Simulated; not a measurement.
The parent structure is InAgTe$_{2}$ in the chalcopyrite structure (space group I-42d, No. 122; a = 6.432 Å, c = 12.766 Å).

Structures relaxed with PBEsol, PAW, 420 eV (no spin-orbit coupling).

Base:

Simulated powder pattern, Cu Kα1, λ = 1.54056 Å (kinematic, ideal powder, no thermal factors, no anomalous dispersion; the 8 strongest lines at most, above 2 %, up to 2θ = 90°):

```csv
2θ (°),I/Imax (%),hkl
24.01,100,(112)
39.60,26,(220)
39.76,52,(204)
46.84,32,(312)
47.12,16,(116)
57.24,8.7,(400)
63.19,13,(316)
71.95,17,(424)
```

After one change:

Simulated powder pattern, Cu Kα1, λ = 1.54056 Å (kinematic, ideal powder, no thermal factors, no anomalous dispersion; the 8 strongest lines at most, above 2 %, up to 2θ = 90°):

| 2θ (°) | I/Imax (%) |
|---|---|
| 24.76 | 100 |
| 40.88 | 26 |
| 41.04 | 51 |
| 48.38 | 31 |
| 48.67 | 16 |
| 59.19 | 8.4 |
| 65.38 | 12 |
| 74.55 | 17 |

What was done to the base?
(A) isotropic strain −3.00 %
(B) isotropic strain −0.75 %
(C) isotropic strain −2.25 %
(D) isotropic strain −1.50 %

A, isotropic strain −3.00 %. Its volume per atom is 30.13 Å³ against 33.01 Å³, and its space group is I-42d (No. 122).

Stability against distortions was not tested.
